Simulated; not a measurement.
```yaml
crystal:
  lattice:
    - [4.21475, 0.00000, 0.00000]
    - [0.00000, 5.95575, 0.00000]
    - [0.00000, 0.00000, 21.68666]
  atoms:
    - { symbol: In, position: [0.00000, 0.98703, 0.00178] }
    - { symbol: As, position: [0.50000, 0.24582, 0.99804] }
    - { symbol: In, position: [0.50000, 0.47015, 0.10301] }
    - { symbol: As, position: [0.00000, 0.73392, 0.10295] }
    - { symbol: In, position: [0.00000, 0.97248, 0.20692] }
    - { symbol: As, position: [0.50000, 0.23522, 0.20692] }
    - { symbol: In, position: [0.50000, 0.47015, 0.31084] }
    - { symbol: As, position: [0.00000, 0.73392, 0.31090] }
    - { symbol: In, position: [0.00000, 0.98703, 0.41207] }
    - { symbol: As, position: [0.50000, 0.24582, 0.41581] }
    - { symbol: Cd, position: [0.50000, 0.50984, 0.51306] }
    - { symbol: S, position: [0.00000, 0.76353, 0.51432] }
    - { symbol: Cd, position: [0.00000, 0.02195, 0.61054] }
    - { symbol: S, position: [0.50000, 0.26829, 0.61136] }
    - { symbol: Cd, position: [0.50000, 0.52157, 0.70692] }
    - { symbol: S, position: [0.00000, 0.76969, 0.70692] }
    - { symbol: Cd, position: [0.00000, 0.02195, 0.80331] }
    - { symbol: S, position: [0.50000, 0.26829, 0.80249] }
    - { symbol: Cd, position: [0.50000, 0.50984, 0.90078] }
    - { symbol: S, position: [0.00000, 0.76353, 0.89952] }
```

Methods: PBE (plane waves to 420 eV, PAW); r2SCAN (plane waves to 500 eV, PAW). Geometries and values that name no level are of the first. Spin–orbit coupling is left out; PBE gaps are too small against experiment. Its k-point mesh 7×5×2, Fermi–Dirac width 0.01 eV.

Question: This cell holds two materials in layers. Name them, and give its gap.

Answer: A (110) superlattice of 5 layers of InAs and 5 of CdS (both in the zinc blende type), in-plane lattice that of InP; the cell holds In5As5Cd5S5 (CdS held in this type, which need not be the stable form).
| Quantity | Result |
|---|---|
| strain of bulk InAs held on this lattice, in plane and along the normal | -3.66 and -3.74 %, then +2.90 % |
| strain of bulk CdS held on this lattice, in plane and along the normal | +0.59 and +0.51 %, then -0.48 % |
| PBE gap of the superlattice over the mesh and listed points off it | under 0.05 eV, a closing that PBE's small gaps can cause |
| r2SCAN gap of the superlattice over the mesh and listed points off it | 0.12 eV |
